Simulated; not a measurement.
Take HfS₂ in the CdI2 type structure (space group P-3m1, No. 164; a = 3.606 Å, c = 5.768 Å; layered, stacked along the Cartesian z axis) as the base. Axes: x lies along a and z along c of the hexagonal cell.

Level of theory: PBE-D3(BJ)/PAW, no SOC.

Strains are applied to the cell and any free atomic positions relax.

One change was made to it. Results:

```tsv
quantity	base	after
smallest direct gap	1.81 eV	1.79 eV
pressure (mean of the normal stresses, compression positive)	0.00 GPa	0.30 GPa
band gap	0.85 eV	0.82 eV
shortest interatomic distance	2.541 Å	2.537 Å
```

Name the change that was made.
A. uniaxial strain ε_xx = −0.50 %
B. uniaxial strain ε_xx = −1.00 %
C. uniaxial strain ε_xx = +1.00 %

A, uniaxial strain ε_xx = −0.50 %. For comparison, the pressure in the other runs: uniaxial strain ε_xx = +1.00 % gives -0.56 GPa; uniaxial strain ε_xx = −1.00 % gives 0.61 GPa.

Spin-orbit coupling, missing from the scalar runs, can matter with Hf. Stability against distortions was not tested.
